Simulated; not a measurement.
Structures of equal composition on the (111)B surface of 3C silicon carbide (C plane on top): (√3x√3)R30° C adatom at H3; (√3x√3)R30° C adatom at T4. The slabs share one bottom face, and each structure is named by its start. These are constructed structures in small cells; real faces may alloy, dewet or reconstruct in larger ones, and not all known structures of the face are among them. Slabs of about 11 Å with all that they carry, Fermi-Dirac smearing of 0.025 eV. Bottom of the slabs: H caps. Relaxed from the named starts with such symmetry as they have, on meshes of like density; energies extrapolated to zero smearing; no spin-orbit coupling, no U. Spin-polarised runs, if any, are marked in brackets, and their order is one that fits the cell; the others ran without spin. Where a second, spin-polarised start was run, the lower counts.

Host crystal: 3C silicon carbide, with a band gap (PBE, scalar-relativistic without spin-orbit coupling).

Calculation: r2SCAN, at the PBE geometry (plane waves to 500 eV, PAW).

### Question
Rank these by energy per 1x1 cell (lowest first), as r2SCAN, at the PBE geometry gives it.

### Answer
(√3x√3)R30° C adatom at T4 (0.000 eV (3 C–C bonds formed) [spin, 1.0 μB a cell], gap 1.34 eV on the mesh), (√3x√3)R30° C adatom at H3 (0.260 eV (3 C–C bonds formed) [spin start, no net moment], no gap over 0.04 eV on the mesh)
